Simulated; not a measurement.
## CsCaH3 (Pm-3m, No. 221, 5 atoms in the cell; start mp-644203)

The numbers are results of PBEsol (plane waves, PAW), not measurements.

Numerical settings: plane-wave cutoff 500 eV, 8×8×8 k mesh, Fermi–Dirac smearing 0.05 eV, scalar-relativistic PAW data made under PBE.

Cell (relaxed at this level):

Space group Pm-3m (No. 221); a = 4.5399 Å, b = 4.5399 Å, c = 4.5399 Å, α = 90.00°, β = 90.00°, γ = 90.00°

```json
[
 {"atom": "Cs", "site": "1a", "symmetry": "m-3m", "x": "0.0000", "y": "0.0000", "z": "0.0000"},
 {"atom": "Ca", "site": "1b", "symmetry": "m-3m", "x": "0.5000", "y": "0.5000", "z": "0.5000"},
 {"atom": "H", "site": "3c", "symmetry": "4/mm.m", "x": "0.0000", "y": "0.5000", "z": "0.5000"}
]
```

```
Item                            Value
--------  ---------------------------
band gap  2.88 eV (on the SCF k mesh)
```

Note: the relaxation could not lower the start's symmetry, so the cell can be a saddle point above a distorted one.

Spin–orbit coupling is not included.

Static lattice: no zero-point or thermal effects.

The result took around 22 core-seconds (rough).

A start named mp-… is a Materials Project structure, which need not be a measured phase.

The program is a quantum-chemistry and plane-wave code.
